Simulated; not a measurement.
System: Fe₂P (P-62m, No. 189). Method: rVV10 (PAW).

Numerical settings: plane-wave cutoff 520 eV, 12×12×16 k mesh (along the axes of the cell as run), Fermi–Dirac smearing 0.05 eV, spin-polarised with parallel moments, scalar-relativistic PAW data made under PBE.

Computed at the level's own relaxed cell.

Question: Estimate the pressure derivative B′ of the bulk modulus, bulk modulus B0 and volume per atom that the calculation returns.

Answer: 
* **pressure derivative B′ of the bulk modulus**: 3.6
* **bulk modulus B0**: 203 GPa
* **volume per atom**: 11.25 Å³/atom

The run finds no gap.

Note: the magnetic order was assumed, not searched for or taken from measurement; the bulk modulus comes from volumes at which shape and atoms were relaxed.

The computed numbers hold no vibrational or temperature effects.

The result took roughly 2.5 core-hours.

The program is an electronic-structure code.
